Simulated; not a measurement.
The reference is MgO in the rock salt structure (space group Fm-3m, No. 225; a = 4.2544 Å).

The other end (x = 1) is MgSe in the rock salt structure (space group Fm-3m, No. 225): 20.89 Å³/atom, gap 1.77 eV.

Computed with PBE, no SOC, earlier PAW set.

Now apply this change: a fraction x = 0.25 of the O sites is given to Se, ordered in a cell of 8 atoms (starting symmetry R-3m) and fully relaxed.

Tabulated Pauling electronegativity and covalent radius: O 3.44, 0.66 Å; Se 2.55, 1.20 Å.

Starting cell:

```
CELL_PARAMETERS angstrom
     -2.31715     0.00000    -2.31715
     -2.31715     2.31715     0.00000
      4.63430     6.95145    -6.95145
ATOMIC_POSITIONS crystal
  O  0.00000 0.00000 0.00000
  O  0.25000 0.25000 0.25000
  O  0.50000 0.50000 0.50000
  Se 0.75000 0.75000 0.75000
  Mg 0.62500 0.62500 0.12500
  Mg 0.87500 0.87500 0.37500
  Mg 0.12500 0.12500 0.62500
  Mg 0.37500 0.37500 0.87500
```

**Question.** What does the calculation give for the mixing energy and deviation of the volume from the linear after the change?

**Answer.** The mixing energy amounts to +0.27 eV/atom (to 0.01 eV only: unlike meshes or grids); the deviation of the volume from the linear (Vegard-type) interpolation is -1.9 %.

Each cell is one ordered arrangement of few atoms, which overstates ordering effects compared with a random alloy. Whether these cells are dynamically stable was not tested. The final runs are not spin-polarised. The zero or small gap of Mg4SeO3 can change with the level of theory.
